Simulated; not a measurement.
Step 5 of the relaxation of Ge on the B site + N vacancy in zinc-blende BN, charge 0: positions (Å) and forces (eV/Å). All values below come from PBE, PAW (plane waves to 420 eV). 2×2×2 shifted k-points, spin-polarised from a moment of 2 μB. The relaxation began from host sites, with small random moves.

```
63
Lattice="7.2497 0.0000 0.0000 0.0000 0.0000 -7.2497 0.0000 7.2497 0.0000" Properties=species:S:1:pos:R:3:forces:R:3 pbc="T T T"
Ge     0.3985    -0.3967    -0.4026   -0.2538    0.2424    0.2460
B     -0.0244     1.8450    -1.8408   -0.0144   -0.0223    0.0126
B      1.8362     1.8448     0.0194    0.0017   -0.0088    0.0220
B      1.8650     0.1411    -1.8702   -0.0143    0.0620    0.0319
N      0.8970     2.7287    -0.9015    0.0156    0.0272   -0.0264
N      0.9007     0.9527    -2.7530   -0.0279    0.0202    0.0119
N      2.7486     0.9528    -0.9056   -0.0272    0.0060    0.0213
N      2.7052     2.7470    -2.7094   -0.0163    0.0107    0.0035
B     -0.0089     3.6139     0.0041    0.0202    0.0260   -0.0159
B     -0.1395     5.3855    -1.8697   -0.0642    0.0139    0.0220
B      1.8642     5.3854     0.1355   -0.0008    0.0175    0.0588
B      1.7877     3.6520    -1.7928    0.0322   -0.0262   -0.0198
N      0.8795     4.5597    -2.6953    0.0054   -0.0157   -0.0233
N      2.6896     4.5603    -0.8840    0.0316   -0.0229   -0.0150
N      2.6896     6.3710    -2.6949    0.0379   -0.0122   -0.0232
B     -0.0090     0.0096    -3.6410    0.0211   -0.0231    0.0237
B      0.0105     1.8014    -5.4532    0.0050   -0.0441   -0.0657
B      1.8106     1.8459    -3.6346    0.0210   -0.0161   -0.0046
B      1.8355     0.0252    -5.4108    0.0156    0.0170   -0.0036
N      0.9012     2.7309    -4.5243   -0.0161    0.0139    0.0184
N      0.9987     0.9503    -6.3055    0.0328   -0.1088   -0.0884
N      2.7309     0.9241    -4.5162    0.0092   -0.0241    0.0306
N      2.7311     2.7390    -6.3310    0.0044    0.0321   -0.0228
B     -0.0191     3.6306    -3.6247    0.0092    0.0108    0.0183
B     -0.0249     5.4145    -5.4102   -0.0075    0.0059   -0.0236
B      1.7879     5.4625    -3.6032    0.0251   -0.0287   -0.0252
B      1.8105     3.6207    -5.4093    0.0233   -0.0060   -0.0171
N      0.8967     6.3534    -4.5262    0.0121   -0.0132    0.0200
N      0.9006     4.5022    -6.3023   -0.0317    0.0159    0.0170
N      2.7052     4.5457    -4.5081   -0.0163    0.0061    0.0130
N      2.7481     6.3494    -6.3027   -0.0178    0.0334    0.0167
B      3.6364     0.0097     0.0042   -0.0192   -0.0257   -0.0227
B      3.6305     1.8453    -1.8153   -0.0023    0.0047   -0.0053
B      5.4493     1.8016    -0.0146    0.0334   -0.0512   -0.0156
B      5.4065     0.0251    -1.8402   -0.0004    0.0092    0.0055
N      4.5195     2.7312    -0.9055   -0.0029    0.0076   -0.0054
N      4.5119     0.9235    -2.7348   -0.0206   -0.0095   -0.0302
N      6.3011     0.9498    -1.0028    0.0946   -0.0884   -0.0414
N      6.3263     2.7390    -2.7354    0.0238    0.0188   -0.0217
B      3.6194     3.6313     0.0139   -0.0054   -0.0023    0.0057
B      3.5980     5.4622    -1.7928    0.0241   -0.0115   -0.0116
B      5.4057     5.4145     0.0202    0.0217    0.0110   -0.0072
B      5.4049     3.6206    -1.8156    0.0050    0.0019    0.0086
N      4.5219     6.3533    -0.9018   -0.0350   -0.0152   -0.0067
N      4.5028     4.5456    -2.7093    0.0022    0.0044    0.0004
N      6.2984     4.5028    -0.9051   -0.0244   -0.0018    0.0121
N      6.2980     6.3497    -2.7521   -0.0139    0.0174   -0.0117
B      3.6196     0.0196    -3.6235   -0.0132    0.0005   -0.0093
B      3.6352     1.8193    -5.4357   -0.0276    0.0026    0.0022
B      5.4317     1.8187    -3.6398   -0.0274    0.0159    0.0277
B      5.4494    -0.0097    -5.4535    0.0241   -0.0016   -0.0557
N      4.5246     2.7254    -4.5295    0.0171    0.0040    0.0014
N      4.5415     0.9063    -6.3489    0.0301   -0.0066    0.0029
N      6.3439     0.9060    -4.5467    0.0218    0.0022   -0.0039
N      6.3441     2.7084    -6.3491    0.0159   -0.0085    0.0126
B      3.6096     3.6408    -3.6142   -0.0043    0.0011    0.0019
B      3.6305     5.4401    -5.4096   -0.0114   -0.0162   -0.0087
B      5.4045     5.4395    -3.6345    0.0098    0.0007    0.0055
B      5.4317     3.6152    -5.4362   -0.0278    0.0207    0.0113
N      4.5192     6.3494    -4.5239    0.0047    0.0025    0.0114
N      4.5119     4.5198    -6.3314   -0.0316   -0.0184   -0.0055
N      6.3262     4.5195    -4.5161    0.0202   -0.0108    0.0200
N      6.3006     6.2524    -6.3056    0.1031   -0.0455   -0.0790
```

The cell's energy here lies 0.007 eV above the relaxed end, reached after 7 steps.
